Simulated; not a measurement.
Consider PbTe in the rock salt structure (space group Fm-3m, No. 225).

```cif
data_Pb4Te4
_chemical_formula_sum 'Te4 Pb4'
_space_group_name_H-M_alt 'Fm-3m'
_space_group_IT_number 225
_space_group_name_Hall '-F 4 2 3'
_cell_length_a 6.37959
_cell_length_b 6.37959
_cell_length_c 6.37959
_cell_angle_alpha 90.000
_cell_angle_beta 90.000
_cell_angle_gamma 90.000
loop_
_atom_site_label
_atom_site_type_symbol
_atom_site_symmetry_multiplicity
_atom_site_Wyckoff_symbol
_atom_site_fract_x
_atom_site_fract_y
_atom_site_fract_z
_atom_site_occupancy
Te1 Te 4 b 0.50000 0.50000 0.50000 1
Pb1 Pb 4 a 0.00000 0.00000 0.00000 1
```
(The calculation used a cell of 2 atoms; values per cell refer to that cell.)

Method: LDA (PAW; 420 eV plane waves; no spin-orbit coupling).

One change was made to it. Results:

| quantity | base | after |
|---|---|---|
| band gap | 0.57 eV | 0.38 eV |
| density | 8.56 g/cm³ | 9.25 g/cm³ |

Task: Which change produced these results?
A. pressure −1 GPa
B. pressure 2.1 GPa
C. pressure 9 GPa
D. pressure −2 GPa
E. pressure 4.5 GPa

Result: E, pressure 4.5 GPa. For comparison, the band gap in the other runs: pressure 9 GPa gives 0.21 eV; pressure −1 GPa gives 0.62 eV; pressure 2.1 GPa gives 0.48 eV; pressure −2 GPa gives 0.67 eV.

Spin-orbit coupling, left out here, strongly narrows the gap of PbTe at zero pressure, so the gaps show the trend with pressure and not values to set against measurement. Load acts through the strain it causes; cell and atoms are relaxed under it. No phonon test of stability was made. Competing high-pressure phases were not computed.
